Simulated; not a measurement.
Consider CuI in the zinc blende structure (space group F-43m, No. 216; a = 6.079 Å). Axes: x, y, z lie along the cube axes.

(Cell as relaxed with PBE.)

Levels (PAW): PBE (420 eV, no SOC); r2SCAN (500 eV, without spin-orbit coupling).

Each level relaxes its own structure.

```json
[
 {"base": "volume per atom", "PBE": "28.09 Å³", "r2SCAN": "27.31 Å³"},
 {"base": "lattice parameter a", "PBE": "6.079 Å", "r2SCAN": "6.023 Å"},
 {"base": "band gap", "PBE": "1.10 eV", "r2SCAN": "1.67 eV"}
]
```

Now apply this change: biaxial strain +4.03 %, plane normal [110], relaxed out of plane (Cartesian); in-plane vectors clamped, the third vector and the atoms free.

```tsv
quantity	PBE	r2SCAN
mean in-plane stress (compression positive)	-2.5 GPa	___
out-of-plane strain	-2.97 %	___
band gap	0.89 eV	___
shift of the gap caused by the change	-0.21 eV	___
```

Task: Predict the r2SCAN column.

Result: 
- mean in-plane stress (compression positive), r2SCAN: -2.8 GPa
- out-of-plane strain, r2SCAN: -3.15 %
- band gap, r2SCAN: 1.43 eV
- shift of the gap caused by the change, r2SCAN: -0.23 eV

PBE's in-plane stress lies 0.24 GPa above r2SCAN's; PBE's out-of-plane strain lies 0.18 % above r2SCAN's; PBE's band gap lies 0.54 eV below r2SCAN's; PBE's shift of the gap caused by the change lies 0.025 eV above r2SCAN's. Neither level is exact; r2SCAN is the comparison here, not a measurement.

A biaxial case was relaxed in a doubled cell and then solved in the primitive one. Spin-orbit coupling, missing from the scalar runs, can matter with I. Whether these cells are dynamically stable was not tested. All final runs are without spin polarisation.
